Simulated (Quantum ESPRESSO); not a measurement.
Troubleshooting Quantum ESPRESSO: a failed run on TiSe₂ (P-3m1, 3 atoms in the cell). The aim is a self-consistent single point with DFT, LDA (PZ), plane waves, GBRV 1.5 ultrasoft (LDA) pseudopotentials.

Cell that was meant: a = 3.6025 Å, b = 3.6024 Å, c = 6.4295 Å, α = 90.00°, β = 90.00°, γ = 120.00°.

Part of the input:

```fortran
ATOMIC_POSITIONS {crystal}
Ti    0.00000000    0.00000000    0.00000000
Se    0.33333333    0.66666667    0.23993000
Se1    0.66666667    0.33333333    0.76007000
K_POINTS {automatic}
12 12 6  0 0 0
CELL_PARAMETERS {angstrom}
```

Output, abridged:

```
     This program is part of the open-source Quantum ESPRESSO suite
     for quantum simulation of materials; please cite

 %%%%%%%%%%%%%%%%%%%%%%%%%%%%%%%%%%%%%%%%%%%%%%%%%%%%%%%%%%%%%%%%%%%%%%%%%%%%%%
     Error in routine read_cards (3):
     species Se1 in ATOMIC_POSITIONS is nonexistent
 %%%%%%%%%%%%%%%%%%%%%%%%%%%%%%%%%%%%%%%%%%%%%%%%%%%%%%%%%%%%%%%%%%%%%%%%%%%%%%

     stopping ...
```

Q: From the messages shown, name the fault and mend the input.

A: The fault is an atom label that is not in the list of species. Labels in the positions must match the species card. To fix it, correct the label. The program stopped before any SCF iteration.

An input that runs soundly differs in these lines (not the only fix; some lines may just follow from the change or write a value another way):
```diff
-Se1    0.66666667    0.33333333    0.76007000
+Se    0.66666667    0.33333333    0.76007000
```

With that input, the run converged in 13 iterations: free energy E − TS -2800.8103 eV; Fermi level (on the code's own zero) 6.14 eV; pressure -7.35 GPa; largest force (vector length) 0.577 eV/Å (DFT, LDA (PZ), plane waves, GBRV 1.5 ultrasoft (LDA) pseudopotentials).

On the sound input: the starting cell comes from a database of computed structures (which also holds hypothetical and non-ambient phases and stackings), without a prior relaxation at this level. Its lattice was rescaled by a random factor within 2.5 % of one. Spin polarisation is off, so a magnetic state, if there is one, cannot be reached. With a pressure of about -7 GPa the cell is away from its equilibrium volume at this level.
